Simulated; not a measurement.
O on the 1x1 (110) surface of bcc Mo, one in a 2x1 cell, energies for each (14.1 Å²). Energies are against ½ O2(g), without zero-point or thermal terms; each row is named by its start.

The numbers are results of PBE (plane waves to 420 eV, PAW), not measurements.

Slab: 8 Mo atoms besides the O, 6.5 Å thick at the start under the adsorbate (thin: gaps and levels are the slab's own); k 6x12x1, smearing 0.1 eV, dipole-corrected; 4 atoms held, the rest relaxed; each run with such symmetry as its start has; spin where the adsorbate may keep a moment, no spin-orbit, no U, no dispersion correction.

A negative adsorption energy means that the adsorbate is more stable on the surface than in its reference. Heights count from the host atoms within 0.3 Å of the top one.

```tsv
starting site	E_ads (eV)	height (Å)	nearest host atom (Å)	bonded to	Δ work function (eV)	lateral drift (Å)	moment (μB)
top Mo	-2.69	1.70	Mo 1.70	Mo	1.94	0.0	0.0
hollow Mo-Mo-Mo	-4.04	1.16	Mo 2.03	3 Mo	0.51	0.1	–
bridge Mo-Mo (span 2.7 Å)	-3.15	1.54	Mo 1.95	2 Mo	1.51	0.0	–
bridge Mo-Mo (span 3.2 Å)	-3.64	1.11	Mo 1.99	4 Mo	0.34	0.0	–
```
